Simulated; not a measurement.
## What pressure 60 GPa does to InSe

Take InSe in the beta-GaS type structure (space group P6_3/mmc, No. 194; a = 4.032 Å, c = 16.764 Å; layered, stacked along the Cartesian z axis) as the base.

One thing is altered: cell and atoms relaxed at a pressure of 60 GPa.

All numbers come from PBE-D3(BJ) (PAW, no spin-orbit coupling). k-mesh 9×9×2 (Γ-centred); smearing 0.05 eV (Fermi–Dirac).

| quantity | base | changed | shift |
|---|---|---|---|
| density | 5.45 g/cm³ | 10.45 g/cm³ | +5.00 g/cm³ |
| lattice parameter a | 4.032 Å | 2.825 Å | -1.207 Å |
| c/a ratio | 4.158 | 6.308 | +2.1506 |
| shortest interatomic distance (In–Se in the base, Se–Se at 60 GPa) | 2.660 Å | 2.555 Å | -0.105 Å |
| enthalpy H = E + PV relative to the base's energy | – | +7.41 eV/atom | – |
| band gap | 0.37 eV | zero | – |

Final structure:

```xyz
8
Lattice="2.8250 0.0000 0.0000 -1.4125 2.4465 0.0000 0.0000 0.0000 17.8207" Properties=species:S:1:pos:R:3 pbc="T T T"
In     0.0000     1.6310    12.0726
In     1.4125     0.8155     3.1622
In     1.4125     0.8155     5.7482
In     0.0000     1.6310    14.6585
Se     0.0000     1.6310     0.9833
Se     1.4125     0.8155     9.8937
Se     1.4125     0.8155    16.8374
Se     0.0000     1.6310     7.9270
```

Cost of the whole job for the changed cell (relaxation, final SCF and bands): about 70 core-seconds (a rough figure).

A case with no gap was solved on a k-mesh chosen for an insulator, which is coarse for it. At 60 GPa the c/a ratio lies over 15 % from the base's, so the cell there is far from its starting form. Load acts through the strain it causes; cell and atoms are relaxed under it. Whether these cells are dynamically stable was not tested. Competing high-pressure phases were not computed. All final runs are without spin polarisation.
